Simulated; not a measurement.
## Mg2Ge: response to strain

Take Mg₂Ge in the anti-fluorite structure (space group Fm-3m, No. 225; a = 6.4212 Å) as the base. Axes: x, y, z lie along the cube axes.

Strains are applied to the cell and any free atomic positions relax.

The values are results of Kohn–Sham DFT with the PBE functional, run with PAW and 420 eV plane waves, without spin-orbit coupling, not measurements.

Notes on the quantities. energy relative to the base: free energy F; pressure: mean of the normal stresses, compression positive.

| case | energy relative to the base | band gap | pressure | volume per atom |
|---|---|---|---|---|
| base | 0 meV/atom | 0.17 eV | 0.00 GPa | 22.06 Å³ |
| tensor shear ε_xy = +0.86 % | +0.8 meV/atom | 0.09 eV | 0.01 GPa | 22.06 Å³ |
| tensor shear ε_xy = +1.43 % | +2.3 meV/atom | zero | 0.0 GPa | 22.06 Å³ |
| tensor shear ε_xy = +1.71 % | +3.3 meV/atom | zero | 0.1 GPa | 22.06 Å³ |
| tensor shear ε_xy = +0.57 % | +0.4 meV/atom | 0.12 eV | 0.01 GPa | 22.06 Å³ |
| tensor shear ε_xy = +1.14 % | [?] | zero | 0.0 GPa | 22.06 Å³ |
| tensor shear ε_xy = +2.00 % | +4.5 meV/atom | zero | 0.1 GPa | 22.05 Å³ |

Complete the table.


- tensor shear ε_xy = +1.14 %, energy relative to the base: +1.5 meV/atom

A case with no gap was solved on a k-mesh chosen for an insulator, which is coarse for it. Whether these cells are dynamically stable was not tested. All final runs are without spin polarisation. Gaps under 0.05 eV, about the width of the smearing, are given as zero. A zero or small gap of Mg2Ge can be the functional's error rather than a property of the material.
